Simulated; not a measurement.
## TlCl: response to strain

Take TlCl in the CsCl type structure (space group Pm-3m, No. 221; a = 3.900 Å) as the base.

Strains are applied to the cell and any free atomic positions relax.

The values are results of DFT with PBE, PAW potentials and a 420 eV plane-wave cutoff, scalar-relativistic without spin-orbit coupling, not measurements.

Notes on the quantities. energy relative to the base: free energy F.

```json
[
 {"isotropic strain (%)": "-3", "energy relative to the base (meV/atom)": "18.7"},
 {"isotropic strain (%)": "-2.5", "energy relative to the base (meV/atom)": "12.7"},
 {"isotropic strain (%)": "-2", "energy relative to the base (meV/atom)": "8.0"},
 {"isotropic strain (%)": "-1.5", "energy relative to the base (meV/atom)": "?"},
 {"isotropic strain (%)": "-0.5", "energy relative to the base (meV/atom)": "0.5"},
 {"isotropic strain (%)": "0", "energy relative to the base (meV/atom)": "0.0"},
 {"isotropic strain (%)": "0.5", "energy relative to the base (meV/atom)": "0.5"},
 {"isotropic strain (%)": "1.5", "energy relative to the base (meV/atom)": "3.9"},
 {"isotropic strain (%)": "2.5", "energy relative to the base (meV/atom)": "10.5"}
]
```

Fit ΔE = Aε² + Bε³ (ε in %) to the rows shown and predict the withheld row.

Least squares on the printed values gives A = 1.86 and B = -0.072 meV/atom (largest residual 0.0 meV/atom); this predicts 4.4 meV/atom, and the run gives 4.4 meV/atom, in agreement.

No phonon test of stability was made.
